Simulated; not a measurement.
Consider HfO$_{2}$ in the fluorite structure (space group Fm-3m, No. 225; a = 5.098 Å). Axes: x, y, z lie along the cube axes.

Calculations: PBE (PAW; 420 eV plane waves; spin-orbit coupling left out), earlier PAW set.

Strains are applied to the cell and any free atomic positions relax; under biaxial strain the out-of-plane vector relaxes too; under stress the whole cell relaxes.

One change was made to it. Results:

```tsv
quantity	base	after
energy relative to the base (free energy F)	0 meV/atom	+1.4 meV/atom
electron mass	1.2 mₑ along k, 0.74 mₑ across (at X)	1.2 mₑ along k, 0.74 mₑ across (at X)
```

Name the change that was made.
(A) biaxial strain −0.58 %, plane normal [001], relaxed out of plane
(B) uniaxial strain ε_zz = −2.46 %
(C) strain tensor (xx, yy, zz, yz, xz, xy) = (+1.39, −0.90, −2.04, +0.77, −1.04, +1.56) %
(D) uniaxial stress, 1 GPa compression along x
(E) uniaxial strain ε_yy = +1.30 %

A, biaxial strain −0.58 %, plane normal [001], relaxed out of plane. For comparison, the energy relative to the base in the other runs: uniaxial strain ε_zz = −2.46 % gives +12 meV/atom; strain tensor (xx, yy, zz, yz, xz, xy) = (+1.39, −0.90, −2.04, +0.77, −1.04, +1.56) % gives +16 meV/atom; uniaxial stress, 1 GPa compression along x gives +0.1 meV/atom; uniaxial strain ε_yy = +1.30 % gives +3.1 meV/atom.

Spin-orbit coupling, missing from the scalar runs, can matter with Hf. The levels and masses belong to the bands next to the band gap. Effective masses come from finite differences of ±0.01 Å⁻¹. Along k means along the line from Γ to the band edge. Beyond what the load breaks, stability against distortions was not tested. This is not the structure that HfO2 has at room temperature and ambient pressure.
